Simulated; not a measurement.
Results of PBEsol (plane waves, PAW) for WO3 (Pbcn, No. 60; start mp-2383161; not the monoclinic room-temperature phase).

Settings: plane-wave cutoff 520 eV, 6×6×6 k mesh, Fermi–Dirac smearing 0.01 eV, no spin polarisation, scalar-relativistic PAW data made under PBE.

Cell (relaxed with PBEsol):

```
CELL_PARAMETERS angstrom
      7.58220     0.00000     0.00000
      0.00000     7.68971     0.00000
      0.00000     0.00000     7.50891
ATOMIC_POSITIONS crystal
  W  0.72827 0.27501 0.48713
  W  0.27173 0.72499 0.51287
  W  0.77173 0.22499 0.98713
  W  0.22827 0.77501 0.01287
  W  0.22827 0.22499 0.51287
  W  0.77173 0.77501 0.48713
  W  0.27173 0.27501 0.01287
  W  0.72827 0.72499 0.98713
  O  0.99566 0.24144 0.47004
  O  0.00434 0.75856 0.52996
  O  0.50434 0.25856 0.97004
  O  0.49566 0.74144 0.02996
  O  0.49566 0.25856 0.52996
  O  0.50434 0.74144 0.47004
  O  0.00434 0.24144 0.02996
  O  0.99566 0.75856 0.97004
  O  0.71902 0.25231 0.24593
  O  0.28098 0.74769 0.75407
  O  0.78098 0.24769 0.74593
  O  0.21902 0.75231 0.25407
  O  0.21902 0.24769 0.75407
  O  0.78098 0.75231 0.24593
  O  0.28098 0.25231 0.25407
  O  0.71902 0.74769 0.74593
  O  0.24455 0.49476 0.50216
  O  0.75545 0.50524 0.49784
  O  0.25545 0.00524 0.00216
  O  0.74455 0.99476 0.99784
  O  0.74455 0.00524 0.49784
  O  0.25545 0.99476 0.50216
  O  0.75545 0.49476 0.99784
  O  0.24455 0.50524 0.00216
```

Problem. Give the computed band gap.

Solution. 
band gap: 1.40 eV

Spin–orbit coupling is not included.

Cost on a shared machine: about 15 core-minutes (a rough figure).

A start named mp-… is a Materials Project structure, which can be a computed phase never made.
